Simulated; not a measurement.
Fermi-surface data of SnTe under load (space group Immm)

Data:

```
SnTe
1.0
   -0.10709     3.12268     3.14554
    3.12268    -0.10709     3.14554
    3.01559     3.01559     0.00000
Sn Te
1 1
Cartesian
  0.00000   0.00000   0.00000
  3.01559   3.01559   3.14554
```

Level of theory: PBEsol with spin-orbit coupling, rigid bands (plane waves, PAW). Condition of this run: uniaxial stress along [110] of 2 GPa (compression positive) (the target of the relaxation). How the cell was made: cell and atoms relaxed with PBEsol, then loaded as said.

| Property | Result |
|---|---|
| density of states at the Fermi level | 0.168 states/(eV·cell), both spins |
| bare Sommerfeld coefficient | 0.198 mJ/(mol of atoms·K²) |
| Drude plasma energy | 1.71 (x), 1.71 (y), 0.81 (z) eV |
| root-mean-square Fermi velocity | 5.5e5 m/s |
| resistivity times τ | 167 (x), 167 (y), 750 (z) ×10⁻²² Ω·m·s |

A semimetal at this level: the bands overlap by only about 0.08 eV on the 12×12×12 k-mesh, and every second point of that mesh alone would show a gap. The Fermi surface is thus poorly resolved, and the values and their anisotropy are rough. Rigid bands, thermally averaged at 300 K, both spins. τ is one relaxation time for all states.
